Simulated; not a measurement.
Start of a relaxation of fcc Cu (1 1 1) on zinc-blende InAs (1 1 1) (film strained to the substrate, faces as cut), prepared with a machine-learned potential:

```yaml
crystal:
  lattice:
    - [4.37394, 0.00000, -0.00527]
    - [2.18697, 3.78794, -0.04614]
    - [0.69838, 0.33837, 24.64355]
  atoms:
    - { symbol: As, position: [0.35192, 0.24465, 0.08448] }
    - { symbol: As, position: [0.70891, 0.50013, 0.22945] }
    - { symbol: As, position: [0.01584, 0.84441, 0.37556] }
    - { symbol: As, position: [0.25535, 0.30852, 0.52366] }
    - { symbol: In, position: [0.02466, 0.91719, 0.04519] }
    - { symbol: In, position: [0.38173, 0.16573, 0.19261] }
    - { symbol: In, position: [0.69010, 0.50706, 0.33850] }
    - { symbol: In, position: [0.92592, 0.98165, 0.48183] }
    - { symbol: Cu, position: [0.73477, 0.33042, 0.60434] }
    - { symbol: Cu, position: [0.06562, 0.66780, 0.60724] }
    - { symbol: Cu, position: [0.40302, 0.99275, 0.60968] }
    - { symbol: Cu, position: [0.38897, 0.66156, 0.69282] }
    - { symbol: Cu, position: [0.72235, 0.99919, 0.69280] }
    - { symbol: Cu, position: [0.05167, 0.33242, 0.69344] }
    - { symbol: Cu, position: [0.03857, 0.99861, 0.77912] }
    - { symbol: Cu, position: [0.37261, 0.33316, 0.77897] }
    - { symbol: Cu, position: [0.70455, 0.66703, 0.77908] }
    - { symbol: Cu, position: [0.69336, 0.33337, 0.86485] }
    - { symbol: Cu, position: [0.02292, 0.66743, 0.86492] }
    - { symbol: Cu, position: [0.35724, 0.00390, 0.86497] }
    - { symbol: Cu, position: [0.34771, 0.66426, 0.94897] }
    - { symbol: Cu, position: [0.67697, 0.99957, 0.95092] }
    - { symbol: Cu, position: [0.01212, 0.33371, 0.95173] }
```

The numbers are results of PBE (plane waves to 420 eV, PAW), not measurements. Spin–orbit coupling is left out; the runs are not spin-polarised. Its k-point mesh 8×8×1, Fermi–Dirac width 0.05 eV.

Held fixed: cell quantities a, b, gamma; free forces relaxed under 0.04 eV/Å.

Question: What does it relax into, and how much energy is released?

Answer: The energy falls by 0.150 eV, and the end has space group P1.

```yaml
crystal:
  lattice:
    - [4.37360, 0.00078, 0.05441]
    - [2.18687, 3.78817, -0.02844]
    - [1.03485, 0.26134, 24.81553]
  atoms:
    - { symbol: As, position: [0.31507, 0.28612, 0.08540] }
    - { symbol: As, position: [0.59625, 0.62691, 0.23013] }
    - { symbol: As, position: [0.88427, 0.96402, 0.37435] }
    - { symbol: As, position: [0.17084, 0.29900, 0.52371] }
    - { symbol: In, position: [0.99484, 0.95140, 0.04576] }
    - { symbol: In, position: [0.27467, 0.29260, 0.19359] }
    - { symbol: In, position: [0.56283, 0.62967, 0.33770] }
    - { symbol: In, position: [0.84990, 0.96488, 0.48259] }
    - { symbol: Cu, position: [0.80904, 0.29480, 0.60833] }
    - { symbol: Cu, position: [0.14248, 0.62556, 0.60838] }
    - { symbol: Cu, position: [0.47482, 0.96195, 0.60820] }
    - { symbol: Cu, position: [0.44643, 0.62953, 0.69262] }
    - { symbol: Cu, position: [0.78163, 0.96128, 0.69277] }
    - { symbol: Cu, position: [0.11278, 0.29367, 0.69507] }
    - { symbol: Cu, position: [0.08649, 0.96102, 0.77966] }
    - { symbol: Cu, position: [0.42136, 0.29627, 0.77822] }
    - { symbol: Cu, position: [0.75208, 0.63075, 0.77846] }
    - { symbol: Cu, position: [0.72340, 0.29942, 0.86398] }
    - { symbol: Cu, position: [0.05922, 0.62614, 0.86396] }
    - { symbol: Cu, position: [0.39380, 0.96452, 0.86403] }
    - { symbol: Cu, position: [0.36300, 0.63328, 0.94914] }
    - { symbol: Cu, position: [0.70032, 0.96454, 0.94894] }
    - { symbol: Cu, position: [0.03139, 0.29719, 0.95015] }
```
